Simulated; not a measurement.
Consider the following.

```
CELL_PARAMETERS angstrom
      6.80373     0.00000     0.00000
     -3.40186     5.89220     0.00000
      0.00000     0.00000     6.63372
ATOMIC_POSITIONS crystal
  I  0.34757 0.00000 0.26571
  I  0.00000 0.34757 0.26571
  I  0.65243 0.65243 0.26571
  Cr 0.66667 0.33333 0.50000
  Cr 0.33333 0.66667 0.50000
  I  0.34757 0.34757 0.73429
  I  0.65243 0.00000 0.73429
  I  0.00000 0.65243 0.73429
```

Spin-polarised, with starting moments of sign I0 I0 I0 Cr+ Cr+ I0 I0 I0.

Calculations: unnamed code, PBE-D3(BJ), PAW, cutoff 420 eV, no SOC. Settings: 6×6×5 k-points, 0.05 eV Fermi–Dirac smearing.

Task: What is the computed largest site moment?

Result: 2.91 μB.

Task: What band gap does the calculation give?

Result: 0.89 eV.

Other magnetic orders, which the real material may have, were not ruled out. With I present, leaving out spin-orbit coupling can change the band edges. Whether these cells are dynamically stable was not tested. The cell was made from CrI₃ in the BiI3 type structure (space group R-3, No. 148; ferromagnetic; layered, stacked along the Cartesian z axis) by this change: the layers are restacked (one layer a cell, next layer not shifted, start P-3; a/√3 is a third of the long diagonal of a hexagonal layer's cell, and shifts in brackets are in units of the in-plane vectors) and relaxed.
